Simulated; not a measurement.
Consider PtSe2 in the CdI2 type structure (space group P-3m1, No. 164; a = 3.739 Å, c = 4.629 Å; layered).

Structures relaxed with PBEsol-D3(BJ) (PAW; 420 eV plane waves; without spin-orbit coupling), earlier PAW set.

Base:

Simulated powder pattern, Cu Kα, λ = 1.54184 Å (kinematic, ideal powder, no thermal factors, no anomalous dispersion; the 8 strongest lines at most, above 2 %, up to 2θ = 90°):

| 2θ (°) | I/Imax (%) | hkl |
|---|---|---|
| 19.17 | 32 | (001) |
| 27.55 | 18 | (100) |
| 33.78 | 100 | (101) |
| 48.34 | 45 | (012) |
| 48.71 | 37 | (110) |
| 60.59 | 19 | (021) |
| 71.06 | 15 | (202) |
| 81.31 | 17 | (211) |

It is then changed as follows: Ir takes the place of Se on all its sites; the structure is relaxed again.

Task: Where do the lines fall after the change?

Result: 
Simulated powder pattern, Cu Kα, λ = 1.54184 Å (kinematic, ideal powder, no thermal factors, no anomalous dispersion; the 8 strongest lines at most, above 2 %, up to 2θ = 90°):

| 2θ (°) | I/Imax (%) | hkl |
|---|---|---|
| 35.30 | 100 | (101) |
| 50.13 | 38 | (110) |
| 51.42 | 34 | (012) |
| 62.79 | 20 | (021) |
| 65.01 | 5.0 | (003) |
| 74.65 | 12 | (202) |
| 84.36 | 18 | (211) |
| 86.36 | 15 | (113) |

The indices refer to each structure's own conventional cell; one index is shown for lines that coincide.

Stability against distortions was not tested. As relaxed here, Ir2Pt is a hypothetical phase, not in the database extracts checked. All final runs are without spin polarisation.
